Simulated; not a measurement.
Input and output of a self-consistent single point for Rb₂Te (Imm2, 3 atoms in the cell) (unnamed code).

Level of theory: LDA (PW92), default PAW files made with PBE (plane waves; the unnamed code).

The change in words: 1 x 1 x 1 supercell, one Rb atom moved by 0.02 angstrom along z. Reference geometry:
```yaml
crystal:
  lattice:
    - [0.00000, 4.26826, 4.26826]
    - [4.26826, 0.00000, 4.26826]
    - [4.26826, 4.26826, 0.00000]
  atoms:
    - { symbol: Rb, position: [0.25000, 0.25000, 0.25000] }
    - { symbol: Rb, position: [0.75000, 0.75000, 0.75000] }
    - { symbol: Te, position: [0.00000, 0.00000, 0.00000] }
```

Reference input (self-consistent single point, DFT, LDA (PW92), plane waves, default PAW files made with PBE): basis.ecutwfc = 420 eV; kpoints.mp_grid.grid = 5 5 5; hamiltonian.xc = lda; hamiltonian.pseudopotentials = {kind: paw} (the program's default PAW files); scf.occupations.method = fermi_dirac; scf.occupations.width = 0.05 eV. This run's input differs from it in these lines:

```diff
@@ -7,3 +7,3 @@
     - { symbol: Rb, position: [0.250000, 0.250000, 0.250000] }
-    - { symbol: Rb, position: [0.750000, 0.750000, 0.750000] }
+    - { symbol: Rb, position: [0.752343, 0.752343, 0.747657] }
     - { symbol: Te, position: [0.000000, 0.000000, 0.000000] }
```

The program printed (abridged):

```
SCF iter   1: F=—  HF=-13171.711525 eV  |F-HF|=—  |Δ(HF+E_count)|=         —  Δρ=3.69e-3  dr2=1.17e-2  ethr=1.77e-3  ⟨swp⟩=8.7  Hψ=2983  notcnv=0
all-band conjugate gradients solve this SCF's bands
preconditioner: auto → Resta (q_TF=auto, 2.118 Å⁻¹)
SCF iter   2: F=—  HF=-13171.709291 eV  |F-HF|=—  |Δ(HF+E_count)|=   2.23e-3  Δρ=1.89e-3  dr2=3.22e-3  ethr=3.43e-5  ⟨swp⟩=2.7  Hψ=1184  notcnv=0
SCF iter   3: F=—  HF=-13171.708963 eV  |F-HF|=—  |Δ(HF+E_count)|=   3.28e-4  Δρ=2.37e-4  dr2=1.57e-4  ethr=9.47e-6  ⟨swp⟩=1.0  Hψ=567  notcnv=0
SCF iter   4: F=—  HF=-13171.708963 eV  |F-HF|=—  |Δ(HF+E_count)|=  7.20e-10  Δρ=6.16e-5  dr2=8.60e-6  ethr=4.61e-7  ⟨swp⟩=2.1  Hψ=722  notcnv=0
SCF iter   5: F=—  HF=-13171.709033 eV  |F-HF|=—  |Δ(HF+E_count)|=   6.99e-5  Δρ=1.42e-5  dr2=9.08e-7  ethr=2.53e-8  ⟨swp⟩=2.9  Hψ=1005  notcnv=0
SCF iter   6: F=-13171.709034 eV  HF=-13171.709034 eV  |F-HF|=1.71e-8  |Δ(HF+E_count)|=   7.79e-7  Δρ=4.80e-6  dr2=5.19e-8  ethr=2.94e-10  ⟨swp⟩=8.4  Hψ=3025  notcnv=0
SCF 1 converged in 6 iterations: F = -13171.709034 eV  dr2 = 5.19e-8
Free energy (F): -13171.709034 eV
Internal energy: -13171.709034 eV  (E = F + TS)
E sigma→0 (E₀):  -13171.709034 eV
Entropy (-TS):   -0.000000 eV (-0.000 meV/atom)
Fermi energy:    3.481022 eV
--- Forces (eV/Å), atoms counted from 1 ---
  atom   1  Rb    -0.00000000     0.00000000     0.00628851
  atom   2  Rb     0.00000000     0.00000000    -0.02102047
  atom   3  Te     0.00000000     0.00000000     0.01476887
--- Stress (GPa, compression-positive) ---
       -1.174010       0.018588       0.000000
        0.018588      -1.174010       0.000000
        0.000000       0.000000      -1.174068
  P = ⅓ Tr σ = -1.1740 GPa (-11.740 kbar)
  The stress holds the Pulay correction. Without it, at fixed plane waves, as pw.x and ABINIT print it: P = -1.1818 GPa
```

The run converged in 6 iterations. Against the reference run the free energy stays essentially unchanged (within 1 meV/atom), the pressure stays at -1.17 GPa, the largest force goes from 0.000 to 0.021 eV/Å and the gap on the mesh moves little (1.675 to 1.673 eV).

The starting cell comes from a database of computed structures (which also holds hypothetical and non-ambient phases and stackings), without a prior relaxation at this level. Its lattice was rescaled by up to half a per cent. For this run, on top of that: 1 x 1 x 1 supercell, one Rb atom moved by 0.02 angstrom along z. Spin-orbit coupling is off. The unnamed code's pressure includes its estimate of the finite-basis (Pulay) stress.

Keys are those of the unnamed code.
